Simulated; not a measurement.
Consider a (0001) superlattice of 6 layers of CdS and 6 of CdSe (both in the wurtzite type), in-plane lattice that of CdS strained by +3 %; the cell holds Cd12S6Se6. Offsets are the edge of CdSe less that of CdS.

Levels used, each named beside its values: PBE (plane waves to 420 eV, PAW); r2SCAN (plane waves to 500 eV, PAW); HSE06 (plane waves to 420 eV, PAW). Geometries and values that name no level are of the first. No spin–orbit coupling; PBE gaps are too small against experiment. Its k-point mesh 6×6×1, Fermi–Dirac width 0.01 eV. HSE06 ran on meshes of its own (6×6×3); its edges and gaps are taken over the mesh and over extra points off it, mostly where PBE has its edges.

Task: Predict its period, gap and band alignment.

Result: period: 41.68 Å
in-plane lattice vector: 4.322 Å
strain of bulk CdS held on this lattice, in plane and along the normal: +3.00 %, then -2.60 %
strain of bulk CdSe held on this lattice, in plane and along the normal: -1.38 %, then +1.17 %
PBE gap of the superlattice over the mesh and listed points off it: 0.56 eV
slope of the mean potential energy in CdS: +1.1 MV/cm × e
slope of the mean potential energy in CdSe: -1.0 MV/cm × e
r2SCAN gap of the superlattice over the mesh and listed points off it: 1.00 eV
valence offset, CdSe less CdS (PBE): +0.44 eV
conduction offset, CdSe less CdS (PBE): -0.02 eV
valence offset, CdSe less CdS (HSE06 edges on the PBE line-up): +0.50 eV
conduction offset, CdSe less CdS (HSE06 edges on the PBE line-up): -0.04 eV
